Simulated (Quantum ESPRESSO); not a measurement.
σyy against uniaxial strain in cubic perovskite BaZrO3 (space group 221): C12 (Quantum ESPRESSO, PBE)

```
BaZrO3
1.0
    4.16828     0.00000     0.00000
    0.00000     4.23176     0.00000
    0.00000     0.00000     4.23176
Ba Zr O
1 1 3
Direct
  0.00000   0.00000   0.00000
  0.50000   0.50000   0.50000
  0.50000   0.00000   0.50000
  0.00000   0.50000   0.50000
  0.50000   0.50000   0.00000
```

Method of the run: PBE, GBRV 1.5 ultrasoft (PBE) pseudopotentials (plane waves; Quantum ESPRESSO 7.5). Settings: ecutwfc = 52 Ry; ecutrho = 416 Ry; occupations = smearing; smearing = fermi-dirac; degauss = 0.000734986 Ry; potentials = {Ba: ba_pbe_v1.uspp.F.UPF, Zr: zr_pbe_v1.uspp.F.UPF, O: o_pbe_v1.2.uspp.F.UPF}; K_POINTS = automatic 10 10 10 0 0 0; conv_thr = 1e-10 Ry. The cell above is the first row's. The rows stretch one cube axis (x) by the strain ε and hold the other two. Stress is positive in tension. In all rows fractional positions and the k mesh are held.

| ε (%) | σyy (GPa) |
|---|---|
| -1.5 | ? |
| -1.0 | -0.64 |
| -0.5 | -0.23 |
| 0.0 | 0.17 |
| 0.5 | 0.56 |
| 1.0 | 0.95 |
| 1.5 | 1.32 |
| 2.0 | 1.69 |

### Question
Fit σyy against ε with a parabola, and predict the withheld value at ε = -1.5.

### Answer
Least squares gives σyy = 0.170 + 0.7931·ε - 0.0167·ε². Residuals (row less fit): 0.000, 0.001, 0.000, -0.002, 0.004, -0.002, 0.001; standard error 0.002 (degrees of freedom: 4). The slope at ε = 0, 0.7931 GPa per cent, gives C12 ≈ 100 × 0.7931 = 79 GPa, for the static lattice. At the withheld row, σyy = 0.170 + 0.7931 × (-1.5) - 0.0167 × (-1.5)² = -1.057 GPa. The calculation gives -1.07 GPa, 0.013 GPa below the prediction (0.5 % of the range of σyy in the table). The row lies outside the fitted rows, so this is an extrapolation.

Carrying the step between the two nearest rows on in a straight line would have given -1.05, off by 0.02; series whose last step already gives the withheld value aren't shown. The reference cell has the volume at which an earlier scan in this program and functional put its minimum by a fit. The runs keep the symmetry of the cell, so they don't test it for distortions. The unstrained cell stands at a pressure of -0.17 GPa, and the constants belong to that pressure. By symmetry this strain leaves no force on the atoms; the largest in the rows is 0.000 eV/Å. Spin-orbit coupling is off. Cutoffs and mesh are single choices, not tested for convergence of this quantity. Series with a scatter that would blur these digits, or in which a gap closes, are not shown. Strain series were run only where this level's volume lies within 10 % of a first guess from the measured size.
